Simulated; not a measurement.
A relaxation of cell and atoms of NaSrMg6 (Amm2, 8 atoms in the cell) with the program.

Method of the run: PBEsol, PAW files made with PBE (plane waves).

```xyz
8
Lattice="5.4069 0.0000 0.0000 0.0000 3.4242 5.9839 0.0000 -3.4242 5.9839" Properties=species:S:1:pos:R:3 pbc="T T T"
Na     0.0000     0.0000    10.0483
Sr     2.7035     0.0000     7.9724
Mg     0.0000    -1.7826     6.9359
Mg     0.0000     1.7826     6.9359
Mg     0.0000     0.0000     3.9787
Mg     2.7035    -1.7135     5.0228
Mg     2.7035     1.7135     5.0228
Mg     2.7035     0.0000     1.9550
```

Reference input (self-consistent single point, DFT, PBEsol, plane waves, PAW files made with PBE): kpoints.mp_grid.grid = 4 3 3; hamiltonian.xc = pbesol; hamiltonian.pseudopotentials = {kind: paw} (the program's default PAW files); scf.occupations.method = gaussian; scf.occupations.width = 0.05 eV. This run's input differs from it in these lines:

```diff
@@ -21,2 +21,4 @@
   occupations: { method: gaussian, width: 0.05 eV }
+relax:
+  cell: {}
 output:
```

Output, abridged:

```
   [... SCF lines of the steps left out ...]
relax step   1: F+E_penalty+E_count = -16439.61747556 eV  Δ(F+E_penalty+E_count) = +0.000e0 eV  max|allowed force component| = 6.654e-2 eV/Å  Δτ_max = 0.0000 Å  P = -0.746 GPa  Ω = 221.578 Å³  (9 SCF iters, dr2 threshold 1.00e-7 eV, accepted)
relax step   2: F+E_penalty+E_count = -16439.63839345 eV  Δ(F+E_penalty+E_count) = -2.092e-2 eV  max|allowed force component| = 4.364e-2 eV/Å  Δτ_max = 0.0159 Å  P = -0.258 GPa  Ω = 217.121 Å³  energy of the carried Pulay correction = +1.265e-4 eV  [...]
   [... lines left out ...]
relax step   7: F+E_penalty+E_count = -16439.66889726 eV  Δ(F+E_penalty+E_count) = -1.147e-4 eV  max|allowed force component| = 1.031e-3 eV/Å  Δτ_max = 0.0083 Å  P = +0.002 GPa  Ω = 215.414 Å³  energy of the carried Pulay correction = +1.756e-4 eV  [...]
relax step   8: F+E_penalty+E_count = -16439.66871018 eV  Δ(F+E_penalty+E_count) = +1.871e-4 eV  max|allowed force component| = 1.051e-3 eV/Å  Δτ_max = 0.0000 Å  P = +0.002 GPa  Ω = 215.414 Å³  stress off target by 5.46e-3 GPa  SCF on the basis [...]
basis re-selected at this cell: Δ(F+E_penalty+E_count) = +1.871e-4 eV, ΔP = +0.000 GPa vs the last step
the relaxation is at rest under the 4 symmetry operations that the run kept from its start: a minimum is not shown …
Free energy (F): -16439.668710 eV
Internal energy: -16439.660137 eV  (E = F + TS)
E sigma→0 (E₀):  -16439.664423 eV
Entropy (-TS):   -0.008574 eV (-1.072 meV/atom)
Fermi energy:    5.071041 eV
--- Forces (eV/Å), atoms counted from 1 ---
  atom   1  Na    -0.00000000     0.00000000    -0.00080970
   [... lines left out ...]
  cell:  # Å, volume = 215.4142 Å³
   [... lines left out ...]
    - { symbol: Mg, position: [-8.90493083117207e-36, 0.31463638468705174, 0.31463638468705174] }
    - { symbol: Mg, position: [0.49999999999999994, 0.18609943820278546, 0.6716134407799639] }
    - { symbol: Mg, position: [0.49999999999999994, 0.6716134407799639, 0.18609943820278546] }
    - { symbol: Mg, position: [0.49999999999999994, 0.15416943551624077, 0.15416943551624077] }
```

The run converged. 

Summary of the result:
| Item | Result |
|---|---|
| Free energy E − TS (on the zero of these files) | -16439.6687 eV |
| Fermi level (on the code's own zero) | 5.07 eV |
| Pressure | 0.00 GPa |
| Largest force (vector length) | 0.001 eV/Å |
| Final cell | a = 5.3955 Å, b = c = 6.9089 Å, α = 56.77°, β = γ = 90.00° |
| Final volume per atom | 26.93 Å³ |
| Relaxation steps | 8 |

The starting cell comes from a database of computed structures (which also holds hypothetical and non-ambient phases and stackings), without a prior relaxation at this level. The relaxation keeps the symmetry of its start, so its end need not be a minimum. The 4 × 3 × 3 k-mesh is coarse for a metal at this small smearing, and no denser one was tried: the final cell's shape and the small energy gain may change with the mesh. The program's pressure includes its estimate of the finite-basis (Pulay) stress.

Cost on one core of a shared machine: roughly 60 s.

Keys are those of the program.
